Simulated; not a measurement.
Consider CsSnBr3 in the cubic perovskite structure (space group Pm-3m, No. 221; a = 5.765 Å).

Structures relaxed with PBEsol (PAW, no spin-orbit coupling).

Base:

Simulated powder pattern, Cu Kα1, λ = 1.54056 Å (kinematic, ideal powder, no thermal factors, no anomalous dispersion; the 14 strongest lines at most, above 2 %, up to 2θ = 90°):

```csv
2θ (°),I/Imax (%),hkl
15.36,12,(100)
21.79,54,(110)
26.76,53,(111)
31.00,100,(200)
38.21,26,(211)
44.41,73,(220)
49.99,12,(310)
52.61,23,(311)
55.15,25,(222)
60.00,13,(321)
64.62,12,(400)
71.25,9.5,(331)
73.39,32,(420)
81.78,24,(422)
```

It is then changed as follows: Li replaces 50.0 % of the Cs, ordered in a cell of 10 atoms (starting symmetry P4/mmm) and fully relaxed.

Starting cell:

```
CsLiSn2Br6
1.0
   -5.73713     0.00000     0.00000
    0.00000    -5.73713    -5.73713
    0.00000    -5.73713     5.73713
Li Cs Sn Br
1 1 2 6
Direct
  0.00000   0.00000   0.00000
  0.00000   0.50000   0.50000
  0.50000   0.50000   0.00000
  0.50000   0.00000   0.50000
  0.00000   0.50000   0.00000
  0.00000   0.00000   0.50000
  0.50000   0.75000   0.75000
  0.50000   0.25000   0.25000
  0.50000   0.75000   0.25000
  0.50000   0.25000   0.75000
```

Problem. Where do the lines fall after the change?

Solution. 
Simulated powder pattern, Cu Kα1, λ = 1.54056 Å (kinematic, ideal powder, no thermal factors, no anomalous dispersion; the 14 strongest lines at most, above 2 %, up to 2θ = 90°):

```csv
2θ (°),I/Imax (%),hkl
10.90,13,(100)
15.44,53,(001)
18.94,11,(101)
21.90,28,(200)
26.91,40,(201)
31.17,100,(002)
34.96,28,(310)
38.42,13,(311)
44.66,72,(222)
47.53,14,(312)
52.92,17,(203)
55.47,25,(402)
73.85,21,(442)
82.31,16,(622)
```

The indices refer to each structure's own conventional cell; one index is shown for lines that coincide. After the change, the very slight tetragonal splitting divides some of the cubic peaks at high angle into partners that are counted separately, though a usual diffractometer would not resolve them. The weaker partners of (442) and (622) are not listed, so these two peaks look weaker than they would be measured, and the counterpart of the cubic (400) is missing for the same reason. The space group is now P4/mmm (No. 123).

These are small ordered cells, not random alloys; other orderings at the same x differ. No phonon test of stability was made. Many cubic perovskites are stable only at high temperature; tilts and polar distortions were not tested.
